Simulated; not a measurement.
Defect calculation: In on the As site + As on the In site (In_As+As_In) in zinc-blende InAs

These are PBE, PAW (plane waves to 420 eV) values and carry that method's errors. A supercell of 64 sites (2×2×2 repeats of a cell of 8 atoms) was used; the energies come from a 2×2×2 shifted sampling of its zone. Sites at the start: the As site; In 2.68 Å away. A cell of this size leaves errors of a few tenths of an eV. PBE closes or nearly closes this host's gap, so even the neutral cell can hold carriers in host bands. Spin–orbit coupling is left out, which matters for these heavy elements. Each state is the lowest found from its start.

Formation energies E_f are those of the neutral cell. No atoms are exchanged, so E_f doesn't depend on chemical potentials.

The name describes the start; the neighbours show where the atoms ended.

| charge | moment (μB) | largest move off a lattice site (Å) | neighbours of the last In atom of the defect at the end (Å) | E_f, As-rich (eV) | E_f, In-rich (eV) | above the lowest spin state (eV) |
|---|---|---|---|---|---|---|
| 0 | 0.0 | 0.13 | As 2.71, In 2.73, In 2.73, In 2.73 | 2.51 | 2.51 | 0.00 |
| 0 | not spin-polarised | 0.13 | As 2.71, In 2.73, In 2.73, In 2.73 | 2.51 | 2.51 | 0.00 |

Starting moments that weren't kept: charge 0 began with 2 μB and ended with 0.0.

All states together cost around 5 core-hours (rough).
